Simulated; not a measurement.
Substrate model: Si(111) 1x1 surface, 6 top atoms, 3 bilayers, bottom bilayer H-capped and fixed, every top atom capped by Cl; cell 11.5 x 6.6 Å; about 7 Å thick over the host's atoms, 18 atoms held. The numbers are results of PBE-D3(BJ) (plane waves to 420 eV, PAW), not measurements. Sampling: 1x2x1 k points. The slab states were run without spin polarisation. A thicker slab, a larger cell or a denser mesh can move such energies by a tenth of an eV or more. No zero-point or entropy terms are included. Each state was relaxed from one prepared geometry.

One DMAC a cell is brought to Si(111):Cl. Relaxed result near the molecule:

```
atom    x (Å)  y (Å)   z (Å)
------  -----  -----  ------
Cl(30)  3.841  0.020  11.583
Cl(31)  5.801  3.341  11.572
Cl(46)  7.671  6.671  11.586
Al(b0)  4.925  3.725  14.641
Cl(b1)  3.078  4.790  14.697
C(b2)   4.846  1.778  14.694
H(b3)   3.859  1.378  14.431
H(b4)   5.589  1.341  14.011
H(b5)   5.090  1.413  15.705
C(b6)   6.555  4.795  14.724
H(b7)   7.405  4.289  14.244
H(b8)   6.417  5.775  14.250
H(b9)   6.833  4.979  15.773
```

Task: What is the adsorption energy against the free DMAC and the slab before, and how much of it is dispersion?

Result: -0.41 eV (negative: bound); the D3 term gives -0.41 eV of it. Its closest contacts to the rest of the cell: H(b8)...Cl(46) 3.08 Å, H(b3)...Cl(30) 3.16 Å, H(b4)...Cl(31) 3.16 Å.

Here DMAC is dimethylaluminium chloride monomer.
